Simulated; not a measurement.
**(Al,Ga,In)P: Al₅Ga₆In₅P₁₆**

A 32-atom cell of (Al,Ga,In)P started in the zinc blende structure, site fractions Al 0.312, Ga 0.375, In 0.312, short-range order -0.02 among the nearest mixed sites (0 is random, a negative value favours unlike neighbours), space group P1 at the end.

The mixing enthalpy is taken against the end members in the zinc blende type, relaxed in the same cell and mesh.

These are PBE (plane waves to 420 eV, PAW) values and carry that method's errors. Spin–orbit coupling is left out; PBE gaps are too small against experiment. Its k-point mesh 3×3×3, Fermi–Dirac width 0.01 eV.

The volume per atom comes out as 22.47 Å³. The Ga–P bonds (within 1.22 times the sum of covalent radii) is 2.402 Å on average, from 2.360 to 2.430 (24), the In–P bonds (within 1.22 times the sum of covalent radii) comes out as 2.551 Å on average, from 2.527 to 2.563 (20) and the Al–P bonds (within 1.22 times the sum of covalent radii) is 2.395 Å on average, from 2.360 to 2.420 (20). The mixing enthalpy per site of the mixed sublattice is 30 meV. The departure of the mean lattice parameter from Vegard's line is under 0.15 %, inside the noise of the relaxations and the PBE gap over the mesh and listed points off it is 1.49 eV.

```yaml
crystal:
  lattice:
    - [-5.64614, 5.64587, 5.64482]
    - [5.64537, -5.64505, 5.64323]
    - [5.64247, 5.64138, -5.64400]
  atoms:
    - { symbol: In, position: [0.00165, 0.24073, 0.74792] }
    - { symbol: In, position: [0.00218, 0.50214, 0.49542] }
    - { symbol: Al, position: [0.00247, 0.75768, 0.25552] }
    - { symbol: Ga, position: [0.25003, 0.00219, 0.74832] }
    - { symbol: Al, position: [0.00205, 0.00109, 0.00422] }
    - { symbol: Ga, position: [0.24929, 0.24570, 0.49614] }
    - { symbol: Al, position: [0.25891, 0.50323, 0.25687] }
    - { symbol: Al, position: [0.50156, 0.75008, 0.74871] }
    - { symbol: In, position: [0.25782, 0.75764, 0.00772] }
    - { symbol: Ga, position: [0.49515, 0.99560, 0.49667] }
    - { symbol: Ga, position: [0.49366, 0.24991, 0.24765] }
    - { symbol: In, position: [0.74090, 0.50308, 0.74763] }
    - { symbol: Ga, position: [0.50076, 0.50133, 0.00400] }
    - { symbol: Al, position: [0.74608, 0.74958, 0.49580] }
    - { symbol: Ga, position: [0.75027, 0.99376, 0.24766] }
    - { symbol: In, position: [0.74642, 0.24580, 0.00091] }
    - { symbol: P, position: [0.26186, 0.50034, 0.01425] }
    - { symbol: P, position: [0.26569, 0.76546, 0.75203] }
    - { symbol: P, position: [0.25060, 0.00153, 0.50059] }
    - { symbol: P, position: [0.48630, 0.24986, 0.99973] }
    - { symbol: P, position: [0.24836, 0.25040, 0.25067] }
    - { symbol: P, position: [0.47933, 0.49853, 0.74917] }
    - { symbol: P, position: [0.50293, 0.75158, 0.50210] }
    - { symbol: P, position: [0.75027, 0.98494, 0.99902] }
    - { symbol: P, position: [0.51771, 0.01755, 0.26606] }
    - { symbol: P, position: [0.73708, 0.23803, 0.73681] }
    - { symbol: P, position: [0.73611, 0.50067, 0.48408] }
    - { symbol: P, position: [0.00098, 0.76288, 0.01429] }
    - { symbol: P, position: [0.75072, 0.74866, 0.25126] }
    - { symbol: P, position: [0.99729, 0.97880, 0.74923] }
    - { symbol: P, position: [0.00005, 0.23614, 0.48498] }
    - { symbol: P, position: [0.01551, 0.51510, 0.24457] }
```
